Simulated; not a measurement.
## Point-defect migration in beta Ga2O3

Some mobile defects of beta Ga2O3. Method: PBE, PAW (plane waves to 420 eV).

Each figure is the lowest single hop between equivalent sites among the routes that converged and passed our checks, counted from the lowest site run. It need not be the barrier to long-range diffusion, and untried routes may lie lower. Climbing-image NEB, static nuclei, fixed cells, no finite-size correction; on the finer meshes named, energies are single points at the band's geometries. Saddle orders were checked for a part of the study's bands only and are not shown. Charge states are imposed.

```csv
Defect,Route,Hop (Å),Direction in the unit cell,Neighbours at the saddle,Cell,Barrier (eV)
"interstitial Ag, charge +1",Ag moves farthest,1.56,"(0.00, 0.51, 0.00)","Ga at 2.54, 2 Ga at 2.63; O at 2.05, 2 O at 2.23, O at 2.64 Å","120 sites, 2×2×2 shifted",0.15
"interstitial Cu, charge +1",Cu moves farthest,1.54,"(0.00, 0.50, 0.00)","O at 1.85, O at 2.02, O at 2.03 Å","120 sites, 2×2×2 shifted",0.24
"interstitial F, charge -1",F moves farthest,2.27,"(0.10, 0.50, 0.25)","Ga at 2.08, Ga at 2.10, 2 Ga at 2.56; 2 O at 2.31, O at 2.61, O at 2.62 Å","120 sites, 2×2×2 shifted",0.49
```
